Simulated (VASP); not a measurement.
**InP: energy against the displacement of an atom**

InP (zinc blende, F-43m, 25.380 Å³/atom and stress up to 0.02 GPa in the relaxed cell, cube axes along x, y and z) under a displacement u of the P atom at (1.469, 1.469, 1.469) Å, one of the 2 atoms in the cell, and of all its periodic images, along (0, 0, 1). PBEsol in VASP (plane waves, PAW), 480 eV, 10×10×10 Γ-centred mesh, Gaussian smearing 0.05 eV; the cell and the other atoms are held.

Here q stands for square of the displacement and y for E less E0.

| square of the displacement (Å²) | E less E0 (meV/cell) |
|---|---|
| 0.0000 | 0.0 |
| 0.0004 | 1.6 |
| 0.0016 | 6.3 |
| 0.0049 | 19.1 |
| 0.0324 | ? |

Fit y of the 4 rows that show it with a straight line. Means: q 0.0017250, y 6.75. About the means, the sum of products is 0.057735 and the sum of squares of q is 1.4827e-5; the slope is their ratio. Least squares gives y = 0.03 + 3894·q. Residuals (row less fit): -0.03, 0.01, 0.04, -0.01; standard error 0.04 (degrees of freedom: 2). By symmetry the energy is the same for u and −u. Twice the slope is the force constant of this zone-centre displacement, 7.79 ± 0.02 eV/Å².

Problem. What does the fit predict for y at q = 0.0324, and how far is the calculated value from it?

Solution. y = 0.03 + 3894 × 0.0324 = 126.20 meV/cell. The calculation gives 125.3 meV/cell, 0.90 meV/cell below the prediction (0.7 % of the range of y in the table). The row lies outside the fitted rows, so this is an extrapolation. The scatter of the fitted rows lies at the last printed digit.

A polynomial of degree 2 through the 6 other runs of the series gives 125.3 there, so most of the miss is curvature that the fit leaves out. Rows are the converged runs of the series near zero and its far end, less any whose ions stayed unrelaxed beside relaxed ones; series whose fitted rows scatter by over a few per cent of the range, as at a crossing or softening among them, aren't shown in this form. Most that stay on the fit to the last digits aren't either.
